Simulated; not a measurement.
Results of PBE0 (plane waves, PAW) for chalcopyrite LiInTe₂.

The run printed, among other lines:

```
WARN output.stress: scf.exx.energy_threshold = 1e-6 eV is looser than the 8e-8 eV advised for a stress under a hybrid functional (1e-8 eV for each atom of the …
Crystal: 8 atoms, lattice volume = 255.021 Å³
Basis set: ecut = 460 eV, 5669 PW (Γ), exchange–correlation on 108×108×108 points (8 copies of the dense FFT grid, shifted against one another)
Bands: 58, of which v1, the nominal top of the filled ones, is band 48 counted from 1 (47 counted from 0)
Symmetry: 8 space group operations
Space group: I-42d (ITA 122), of the structure as read, at distance tolerance 6.3e-5 Å
k-points: 30 of 216 (time reversal used)
Functional: x = pbe(κ = 0.804, μ = 0.2195149727645171), c = pbe(β = 0.06672455060314922), warm-up for x = 0.75 pbe(κ = 0.804, μ = 0.2195149727645171) + 0.25 exact, c = pbe(β = 0.06672455060314922)
SCF iter   1: F=—  HF=-39529.887152 eV  |F-HF|=—  |Δ(HF+E_count)|=         —  Δρ=8.20e-4  dr2=2.62e-3
SCF iter   2: F=—  HF=-39529.889029 eV  |F-HF|=—  |Δ(HF+E_count)|=   1.88e-3  Δρ=3.27e-4  dr2=4.61e-4
  ...
Crystal: 8 atoms, lattice volume = 255.021 Å³
Initial density: handed on by an earlier stage of this run
Functional: x = 0.75 pbe(κ = 0.804, μ = 0.2195149727645171) + 0.25 exact, c = pbe(β = 0.06672455060314922)
Crystal: 8 atoms, lattice volume = 255.021 Å³
SCF iter   5: F=—  HF=-39551.623605 eV  |F-HF|=—  |Δ(HF+E_count)|=   4.83e-8  Δρ=9.96e-7  dr2=4.36e-9
SCF iter   6: F=-39551.623605 eV  HF=-39551.623605 eV  |F-HF|=0.00e0  |Δ(HF+E_count)|=   1.32e-9  Δρ=1.60e-7  dr2=3.21e-10
SCF 3 converged in 6 iterations: F = -39551.623605 eV  dr2 = 3.21e-10
Free energy (F): -39551.623606 eV
Internal energy: -39551.623606 eV  (E = F + TS)
E sigma→0 (E₀):  -39551.623606 eV
Fermi energy:    6.113682 eV
--- Forces (eV/Å), atoms counted from 1 ---
  atom   1  Li     0.00000000     0.00000000    -0.00000000
  atom   2  Li     0.00000000    -0.00000000    -0.00000000
  atom   3  In    -0.00000000    -0.00000000     0.00000000
  atom   4  In    -0.00000000     0.00000000     0.00000000
  atom   5  Te    -0.05602939     0.00000000     0.00000000
  atom   6  Te    -0.00000000     0.05602939     0.00000000
  atom   7  Te     0.05602939    -0.00000000     0.00000000
  atom   8  Te    -0.00000000    -0.05602939     0.00000000
--- Stress (GPa, compression-positive) ---
        0.931042       0.000000       0.000000
       -0.000000       0.931042       0.000000
        0.000000       0.000000       1.112996
  P = ⅓ Tr σ = 0.9917 GPa (9.917 kbar)
```

Question: Write an input file that could have produced this run (the log leaves some choices open).

Answer: Several could match; the one computed here: 
Input:
```yaml
crystal:
  lattice:
    - [-3.199, 3.199, 6.23]
    - [3.199, -3.199, 6.23]
    - [3.199, 3.199, -6.23]
  atoms:
    - { symbol: Li, position: [0.0, 0.0, 0.0] }
    - { symbol: Li, position: [0.75, 0.25, 0.5] }
    - { symbol: In, position: [0.5, 0.5, 0.0] }
    - { symbol: In, position: [0.25, 0.75, 0.5] }
    - { symbol: Te, position: [0.875, 0.8856564416, 0.5106564416] }
    - { symbol: Te, position: [0.1143435584, 0.625, -0.0106564416] }
    - { symbol: Te, position: [0.375, 0.3643435584, 0.4893435584] }
    - { symbol: Te, position: [0.6356564416, 0.125, 1.0106564416] }
basis:
  ecutwfc: 460
  ecutrho_ratio: 4
  xc_grid: 2
kpoints:
  mp_grid: { grid: [6, 6, 6] }
hamiltonian:
  xc: pbe0
  dispersion: none
  pseudopotentials: { kind: paw }
scf:
  occupations: { method: fermi_dirac, width: 0.01 }
  convergence: { dr2_threshold: 0.0000000008 }
output:
  forces: true
  stress: true
  eigenvalues: true
```

The PAW data were made under PBE.

Note: cell and atoms aren't relaxed at this level (largest force component 0.06 eV/Å, pressure 1.0 GPa).
